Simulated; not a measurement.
Here is the system:

End structure of the 1x1 (100) surface of rock-salt NbC (cut with top plane C + Nb):

```
CELL_PARAMETERS angstrom
      3.17153     0.00000     0.00000
      0.00000     3.17153     0.00000
      0.00000     0.00000    26.00000
ATOMIC_POSITIONS crystal
  C  0.00000 0.00000 0.36941
  Nb 0.50000 0.50000 0.37601
  C  0.50000 0.50000 0.45496
  Nb 0.00000 0.00000 0.45924
  C  0.00000 0.00000 0.54504
  Nb 0.50000 0.50000 0.54076
  C  0.50000 0.50000 0.63059
  Nb 0.00000 0.00000 0.62399
```

Set-up: 8 atoms, 6.8 Å thick at the start (thin: gaps and levels are the slab's own); mesh 10x10x1; 0.1 eV smearing; dipole correction on; 4 atoms held, the rest relaxed; held to the start's symmetry, so lower structures may exist; no spin, no spin-orbit, no U.

### Question
Estimate the work function of the top face that the program with PBE returns for this input.

### Answer
3.59 eV
